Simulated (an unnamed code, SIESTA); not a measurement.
**BaMg6Zn (Amm2, 8 atoms in the cell) computed with different codes at matched settings**

Self-consistent single point.

```
BaMg6Zn
1.0
    5.07320     0.00000     0.00000
    0.00000     3.51003     6.05391
    0.00000    -3.51003     6.05391
Ba Mg Zn
1 6 1
Cartesian
  2.53660   0.00000   8.14940
  0.00000  -1.97621   6.86658
  0.00000   1.97621   6.86658
  0.00000   0.00000   4.03202
  2.53660  -1.84108   5.08891
  2.53660   1.84108   5.08891
  2.53660   0.00000   1.95844
  0.00000   0.00000  10.38039
```

Shared settings, as the unnamed code writes them: kpoints.mp_grid.grid = 4 3 3; magnetization.spin_orbit = true; scf.occupations.method = gaussian; scf.occupations.width = 0.136 eV. Potentials and cutoffs stand in the table.

| code | model | pressure (GPa) | largest force (eV/Å) | cutoff |
|---|---|---|---|---|
| unnamed code | PBEsol with spin-orbit coupling, PAW files made with PBE | -1.10 | 0.108 | 420 eV |
| SIESTA | GGA PBEsol with spin-orbit coupling, numerical atomic orbitals DZP, PseudoDojo PBEsol fully relativistic norm-conserving potentials (rewritten from UPF to PSML) | – | 0.318 | grid 350 Ry |

Size of the force on each atom (eV/Å): Sizes of forces hide their directions.

| code | Ba1 | Mg2 | Mg3 | Mg4 | Mg5 | Mg6 | Mg7 | Zn8 |
|---|---|---|---|---|---|---|---|---|
| unnamed code | 0.108 | 0.046 | 0.046 | 0.033 | 0.036 | 0.036 | 0.015 | 0.028 |
| SIESTA | 0.001 | 0.219 | 0.219 | 0.009 | 0.090 | 0.090 | 0.048 | 0.318 |

A dash marks a value that a program does not give, or that is left out as unsure.

The spread over the programs that give each value: largest force within 0.210 eV/Å.

SIESTA uses small atom-centred bases, whose incompleteness enters pressures, forces and empty levels differently from a plane-wave cutoff.

The starting cell comes from a database of computed structures (which also holds hypothetical and non-ambient phases and stackings), without a prior relaxation at this level.

Keys are those of the unnamed code.
